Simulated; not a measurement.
O on the 1x1 (0001) surface of WC-type MoN (cut with top plane Mo), one in a 1x1 cell, started at the site 'over N at depth 1.4 Å'

Host crystal: WC-type MoN, a metal or without a clear band gap (PBE).

Level of theory: PBE (plane waves to 420 eV, PAW).

Slab: 8 atoms, 8.4 Å thick at the start under the adsorbate (thin: gaps and levels are the slab's own); k 12x12x1, smearing 0.1 eV, dipole-corrected; 3 atoms held, the rest relaxed; start symmetry kept, larger cells not searched; no spin, no spin-orbit, no U, no dispersion correction. At the end it is bonded to 3 Mo. In PBE it is, or lies within 0.03 eV of, the lowest of the starts that converged.

```yaml
adsorption energy against ½ O2(g): -4.03 eV
work_function_of_the_top_face: 5.84 eV
change_of_the_work_function: 0.98 eV
change_of_the_step_from_the_bottom_to_the_top_vacuum_level_against_the_clean_slab: 1.00 eV
energy_released_by_relaxation: 1.02 eV
height of the binding atom over the mean of the host atoms within 0.3 Å of the top one: 1.195 Å
nearest_host_atoms_of_the_binding_atom: Mo at 2.04 Å, N at 2.59 Å
largest_move_of_a_host_atom: 0.06 Å
cost: very roughly 60 core-seconds
```

A negative adsorption energy means that the adsorbate is more stable on the surface than in its reference.
